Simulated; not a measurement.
This input is the reference run, BaS in the rock salt structure (space group Fm-3m, No. 225), computed with PBE (plane waves to 420 eV, PAW, spin-orbit coupling left out):

Input:
```yaml
crystal:
  lattice:
    - [0, 3.2144024688, 3.2144024688]
    - [3.2144024688, 0, 3.2144024688]
    - [3.2144024688, 3.2144024688, 0]
  atoms:
    - { symbol: Ba, position: [0, 0, 0] }
    - { symbol: S, position: [0.5, 0.5, 0.5] }
basis: { ecutwfc: 420, ecutrho_ratio: 4, xc_grid: 2, fft_grid_basis: typed }
kpoints: { mp_grid: { grid: [9, 9, 9] } }
hamiltonian:
  xc: pbe
  dispersion: none
  pseudopotentials: { kind: paw }
scf: { occupations: { method: fermi_dirac, width: 0.05 }, convergence: { dr2_threshold: 0.0000000002 } }
output: { forces: true, stress: true }
checkpoint: { write: state.ck, write_every: 1000 }
```

**Question.** Write the input for this change: tensile biaxial strain of 2.50 % in the plane normal to [111], as in epitaxy on a mismatched substrate; the out-of-plane cell vector and the atoms relax.

**Answer.** 
Input:
```yaml
crystal:
  lattice:
    - [4.6594978555, 0, 0]
    - [2.3297489277, 4.0352435117, 0]
    - [2.3297489277, -1.3450811706, 3.665276358]
  atoms:
    - { symbol: Ba, position: [0, 0, 0] }
    - { symbol: S, position: [0, 0.5, 0.5] }
basis: { ecutwfc: 420, ecutrho_ratio: 4, xc_grid: 2, fft_grid_basis: typed }
kpoints: { mp_grid: { grid: [9, 9, 9] } }
hamiltonian:
  xc: pbe
  dispersion: none
  pseudopotentials: { kind: paw }
scf: { occupations: { method: fermi_dirac, width: 0.05 } }
relax: { f_tol: 0.005, max_steps: 50, cell: { stress_tol: 0.01, fix: [a, b, gamma] } }
output: { forces: true, stress: true }
checkpoint: { write: state.ck, write_every: 1000 }
```
This is the input that was run; other choices of cell and start would serve too.

Whether these cells are dynamically stable was not tested.
